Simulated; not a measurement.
A self-consistent single point of a (001) slab of LaB6 (cut from a parent of space group no. 221; 21 atoms in the cell) with the unnamed code

Computed with PBE, PAW files (plane waves; the unnamed code).

Input as run:

Unnamed-code input:
```yaml
# LaB6
crystal:
  lattice:
    - [4.12520300, 0.00000000, 0.00000000]
    - [0.00000000, 4.12520300, 0.00000000]
    - [0.00000000, 0.00000000, 21.62780000]
  atoms:
    - { symbol: La, position_ang: [0.00000000, 0.00000000, 8.32259372] }
    - { symbol: La, position_ang: [0.00000000, 0.00000000, 12.47519620] }
    - { symbol: La, position_ang: [0.00000000, 0.00000000, 16.62779868] }
    - { symbol: B, position_ang: [3.30065742, 2.06260150, 6.24630329] }
    - { symbol: B, position_ang: [0.82454558, 2.06260150, 6.24630329] }
    - { symbol: B, position_ang: [2.06260150, 3.30065742, 6.24630329] }
    - { symbol: B, position_ang: [2.06260150, 0.82454558, 6.24630329] }
    - { symbol: B, position_ang: [2.06260150, 2.06260150, 7.49249713] }
    - { symbol: B, position_ang: [2.06260150, 2.06260150, 5.00000132] }
    - { symbol: B, position_ang: [3.30065742, 2.06260150, 10.39890577] }
    - { symbol: B, position_ang: [0.82454558, 2.06260150, 10.39890577] }
    - { symbol: B, position_ang: [2.06260150, 3.30065742, 10.39890577] }
    - { symbol: B, position_ang: [2.06260150, 0.82454558, 10.39890577] }
    - { symbol: B, position_ang: [2.06260150, 2.06260150, 11.64520775] }
    - { symbol: B, position_ang: [2.06260150, 2.06260150, 9.15260380] }
    - { symbol: B, position_ang: [3.30065742, 2.06260150, 14.55150826] }
    - { symbol: B, position_ang: [0.82454558, 2.06260150, 14.55150826] }
    - { symbol: B, position_ang: [2.06260150, 3.30065742, 14.55150826] }
    - { symbol: B, position_ang: [2.06260150, 0.82454558, 14.55150826] }
    - { symbol: B, position_ang: [2.06260150, 2.06260150, 15.79781023] }
    - { symbol: B, position_ang: [2.06260150, 2.06260150, 13.30520628] }
basis:
  ecutwfc: 30.9 Ry
kpoints:
  mp_grid: { grid: [8, 8, 1] }
hamiltonian:
  xc: pbe
  pseudopotentials: { paw: { folder: ./paw }, kind: paw }
scf:
  occupations: { method: gaussian, width: 0.0037 Ry }
output:
  forces: true
  eigenvalues: true
  stress: true
```

The program printed (abridged):

```
WARN dft: RAYON_NUM_THREADS=1 ignored (pool sized by the plan → 1); use --threads N
Pseudopotentials: kind: paw
Pseudopotential: La, paw, valence charge 11
Pseudopotential: B, paw, valence charge 3
Crystal: 21 atoms, lattice volume = 368.047 Å³
Basis set: ecut = 420.4159175005146 eV, 7177 PW (Γ), exchange–correlation on 60×60×300 points (8 copies of the dense FFT grid, shifted against one another)
Bands: 65, of which v1, the nominal top of the filled ones, is band 44 counted from 1 (43 counted from 0)
Symmetry: 8 space group operations
Space group: P4mm (ITA 99), of the structure as read, at distance tolerance 7.2e-5 Å
k-points: 15 of 64
Initial density: superposition of atomic densities (neutral atoms: chi_scale 0, normalization atom)
Initial wavefunctions: pseudopotential atomic-orbital guess
Eigensolver: davidson
Functional: x = pbe(κ = 0.804, μ = 0.2195149727645171), c = pbe(β = 0.06672455060314922)
SCF iter   1: F=—  HF=-21582.776625 eV  |F-HF|=—  |Δ(HF+E_count)|=         —  Δρ=7.30e-2  dr2=7.61e1  ethr=3.10e-3  ⟨swp⟩=9.7  Hψ=5908  notcnv=0  defer=83
all-band conjugate gradients solve this SCF's bands
preconditioner: auto → LDOS
SCF iter   2: F=—  HF=-21590.222894 eV  |F-HF|=—  |Δ(HF+E_count)|=    7.45e0  Δρ=9.57e-2  dr2=5.89e2  ethr=3.10e-3  ⟨swp⟩=16.3  Hψ=8715  notcnv=0  defer=213  recentre
SCF iter   3: F=—  HF=-21568.323144 eV  |F-HF|=—  |Δ(HF+E_count)|=    2.19e1  Δρ=3.43e-2  dr2=2.55e1  ethr=3.10e-3  ⟨swp⟩=7.8  Hψ=4741  notcnv=0  defer=220
SCF iter   4: F=—  HF=-21563.576909 eV  |F-HF|=—  |Δ(HF+E_count)|=    4.75e0  Δρ=2.40e-2  dr2=2.10e1  ethr=3.10e-3  ⟨swp⟩=10.1  Hψ=3128  notcnv=0  defer=220
SCF iter   5: F=—  HF=-21563.555164 eV  |F-HF|=—  |Δ(HF+E_count)|=   2.17e-2  Δρ=2.15e-2  dr2=1.86e1  ethr=3.10e-3  ⟨swp⟩=7.1  Hψ=1746  notcnv=0  defer=234
SCF iter   6: F=—  HF=-21563.401085 eV  |F-HF|=—  |Δ(HF+E_count)|=   1.54e-1  Δρ=1.94e-2  dr2=1.49e1  ethr=3.10e-3  ⟨swp⟩=4.7  Hψ=1404  notcnv=0  defer=218
SCF iter   7: F=—  HF=-21563.085748 eV  |F-HF|=—  |Δ(HF+E_count)|=   3.15e-1  Δρ=1.31e-2  dr2=6.77e0  ethr=3.10e-3  ⟨swp⟩=7.9  Hψ=1837  notcnv=0  defer=215
SCF iter   8: F=—  HF=-21562.950008 eV  |F-HF|=—  |Δ(HF+E_count)|=   1.36e-1  Δρ=3.59e-3  dr2=4.76e-1  ethr=3.10e-3  ⟨swp⟩=8.0  Hψ=2269  notcnv=0  defer=207
SCF iter   9: F=—  HF=-21562.936194 eV  |F-HF|=—  |Δ(HF+E_count)|=   1.38e-2  Δρ=4.05e-3  dr2=6.93e-1  ethr=5.47e-4  ⟨swp⟩=7.3  Hψ=1865  notcnv=0  defer=210
SCF iter  10: F=—  HF=-21562.923212 eV  |F-HF|=—  |Δ(HF+E_count)|=   1.30e-2  Δρ=1.18e-3  dr2=3.69e-2  ethr=5.47e-4  ⟨swp⟩=3.8  Hψ=1164  notcnv=0  defer=205
SCF iter  11: F=—  HF=-21562.922276 eV  |F-HF|=—  |Δ(HF+E_count)|=   9.35e-4  Δρ=3.42e-4  dr2=3.74e-3  ethr=4.24e-5  ⟨swp⟩=5.4  Hψ=1488  notcnv=0  defer=210
SCF iter  12: F=—  HF=-21562.922281 eV  |F-HF|=—  |Δ(HF+E_count)|=   5.16e-6  Δρ=2.26e-4  dr2=6.61e-4  ethr=4.29e-6  ⟨swp⟩=3.7  Hψ=1591  notcnv=0  defer=202
SCF iter  13: F=—  HF=-21562.922229 eV  |F-HF|=—  |Δ(HF+E_count)|=   5.19e-5  Δρ=1.47e-4  dr2=4.28e-4  ethr=7.59e-7  ⟨swp⟩=2.1  Hψ=1351  notcnv=0  defer=201
SCF iter  14: F=—  HF=-21562.922221 eV  |F-HF|=—  |Δ(HF+E_count)|=   8.29e-6  Δρ=5.89e-5  dr2=8.24e-5  ethr=4.92e-7  ⟨swp⟩=1.5  Hψ=785  notcnv=0  defer=201
SCF iter  15: F=—  HF=-21562.922234 eV  |F-HF|=—  |Δ(HF+E_count)|=   1.29e-5  Δρ=2.17e-5  dr2=1.05e-5  ethr=9.47e-8  ⟨swp⟩=2.1  Hψ=1145  notcnv=0  defer=201
SCF iter  16: F=—  HF=-21562.922233 eV  |F-HF|=—  |Δ(HF+E_count)|=   8.77e-7  Δρ=8.34e-6  dr2=1.63e-6  ethr=1.21e-8  ⟨swp⟩=2.0  Hψ=1383  notcnv=0  defer=201
SCF iter  17: F=-21562.922233 eV  HF=-21562.922233 eV  |F-HF|=8.39e-9  |Δ(HF+E_count)|=   1.47e-7  Δρ=2.20e-6  dr2=4.27e-8  ethr=1.15e-10  ⟨swp⟩=21.7  Hψ=9662  notcnv=0
SCF 1 converged in 17 iterations: F = -21562.922233 eV  dr2 = 4.27e-8
SCF converged after 17 iterations
Free energy (F): -21562.922233 eV
Harris-Foulkes:  -21562.922233 eV  (|F-HF|=8.39e-9)
Internal energy: -21562.914050 eV  (E = F + TS)
E sigma→0 (E₀):  -21562.918141 eV
Entropy (-TS):   -0.008183 eV (-0.390 meV/atom)
Fermi energy:    5.472794 eV
--- Per-component energies (eV) ---
  E_band       = -398.978106
  E_kinetic    = 1455.708364
  E_local      = -26993.671693  (includes V_loc(G=0)·N_el)
  E_nonlocal   = 410.118898
  E_hartree    = 13065.181775
  E_xc         = -1020.402317
  E_vxc        = -1131.092424  (∫ρ·V_xc dr)
  E_paw        = -17660.624239  (= ΣΔE_a)
  E_vpaw       = -270.401551  (= ΣTr[D̂ρ^β])
  E_aug_tail   = 0.000102  (compensation charges beyond the density's cutoff)
  E_ewald      = 9180.775060
  E_smearing   = -0.008183  (= −TS)
  E_closure    = -0.000000  (closes the sum)
  Σ components = -21562.922233   (vs F -21562.922233, Δ=0.00e0)
--- Forces (eV/Å), atoms counted from 1 ---
  atom   1  La     0.00000000     0.00000000    -0.69392570
  atom   2  La    -0.00000000     0.00000000     0.19306597
  atom   3  La     0.00000000     0.00000000    -2.23331207
  atom   4  B      0.27706654     0.00000000    -0.39482724
  atom   5  B     -0.27706654     0.00000000    -0.39482724
  atom   6  B      0.00000000     0.27706654    -0.39482724
  atom   7  B      0.00000000    -0.27706654    -0.39482724
  atom   8  B      0.00000000     0.00000000    -1.25601637
  atom   9  B      0.00000000     0.00000000     3.19966378
  atom  10  B      0.01576852     0.00000000    -0.01526590
  atom  11  B     -0.01576852     0.00000000    -0.01526590
  atom  12  B      0.00000000     0.01576852    -0.01526590
  atom  13  B      0.00000000    -0.01576852    -0.01526590
  atom  14  B     -0.00000000     0.00000000    -0.04643843
  atom  15  B     -0.00000000     0.00000000     0.22740082
  atom  16  B      0.21274972     0.00000000     0.20474941
  atom  17  B     -0.21274972     0.00000000     0.20474941
  atom  18  B      0.00000000     0.21274972     0.20474941
  atom  19  B      0.00000000    -0.21274972     0.20474941
  atom  20  B     -0.00000000     0.00000000     1.54849858
  atom  21  B      0.00000000     0.00000000    -0.11740583
  max |Σ_I F_I| component: 1.56e-4 eV/Å
--- Stress (GPa, compression-positive) ---
        1.801665       0.000000      -0.000000
        0.000000       1.801665       0.000000
       -0.000000       0.000000      -3.591844
  P = ⅓ Tr σ = 0.0038 GPa (0.038 kbar)
  The stress holds the Pulay correction. Without it, at fixed plane waves, as pw.x and ABINIT print it: P = -0.0865 GPa
--- Band table (eV; the first three rows and the last of 15) ---
  k-point 0: bands = ["-28.1280", "-27.4097", "-27.2591", "-12.1850", "-11.6853", "-11.6262", "-11.6262", "-11.2379", "-11.1207", "-11.1207", "-10.9437", "-10.9437", "-9.7794", "-9.3028", "-8.6425", "-4.6222", "-3.5161", "-2.2290", "-2.0006", [...]
  k-point 1: bands = ["-28.1249", "-27.4058", "-27.2553", "-12.1653", "-11.6938", "-11.6530", "-11.6194", "-11.2714", "-11.1928", "-11.1090", "-11.0555", "-10.9326", "-9.6558", "-9.2877", "-8.6271", "-4.4918", "-3.4895", "-2.9543", "-2.6662", [...]
  k-point 2: bands = ["-28.1172", "-27.3964", "-27.2461", "-12.1196", "-11.8472", "-11.6078", "-11.6029", "-11.4797", "-11.2916", "-11.1426", "-11.0806", "-10.9054", "-9.4230", "-9.2878", "-8.5720", "-4.2053", "-3.9163", "-3.5791", "-2.9905", [...]
  k-point 14: bands = ["-28.0855", "-27.3577", "-27.2080", "-11.9515", "-11.9515", "-11.9416", "-11.5472", "-11.5472", "-11.3518", "-11.3518", "-11.2488", "-10.9631", "-9.4114", "-9.2515", "-8.3644", "-4.3163", "-4.3163", "-4.0416", "-3.9737", [...]
```

The run converged in 17 iterations.

The starting cell comes from a database of computed structures (which also holds hypothetical and non-ambient phases and stackings), without a prior relaxation at this level. The slab is cut from that crystal, and its faces are unrelaxed. Its lattice was rescaled in the plane by a random factor within 2.5 % of one. Spin polarisation is off, though cut faces can carry moments; the slab shows no gap. The two faces of this cut differ, and no dipole correction was used. Forces in this geometry exceed 1 eV/Å.

Cost on one core of a shared machine: roughly 90 s.
